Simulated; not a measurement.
**What biaxial strain −0.17 %, plane normal [001], relaxed out of plane does to RbOH**

The reference is RbOH (space group P2_1/m, No. 11; a cell from a computed database, its experimental status unchecked).

```
CELL_PARAMETERS angstrom
      4.14705     0.00000     0.00000
      0.00000     4.11872     0.00000
     -1.48632     0.00000     5.77018
ATOMIC_POSITIONS crystal
  Rb 0.17430 0.25000 0.28989
  Rb 0.82570 0.75000 0.71011
  H  0.47489 0.25000 0.92200
  H  0.52511 0.75000 0.07800
  O  0.32558 0.25000 0.76726
  O  0.67442 0.75000 0.23274
```

Cartesian axes are those of the cell as printed.

Perturbation: biaxial strain −0.17 %, plane normal [001], relaxed out of plane (Cartesian); in-plane vectors clamped, the third vector and the atoms free.

Method: PBEsol (PAW; 420 eV plane waves; no spin-orbit coupling). Settings: 8×8×6 k-points, 0.05 eV Fermi–Dirac smearing.

```tsv
quantity	base	changed	shift
volume per atom	16.43 Å³	16.39 Å³	-0.04 Å³
space group	P2_1/m (No. 11)	P2_1/m (No. 11)	–
shortest interatomic distance	0.974 Å	0.974 Å	0.000 Å
band gap	3.20 eV	3.20 eV	0.00 eV
gap character	indirect, B → Γ	indirect, B → Γ	–
smallest direct gap	3.27 eV	3.27 eV	0.00 eV
out-of-plane strain	–	+0.12 %	–
mean in-plane stress (compression positive)	–	+0.1 GPa	–
```

No phonon test of stability was made.
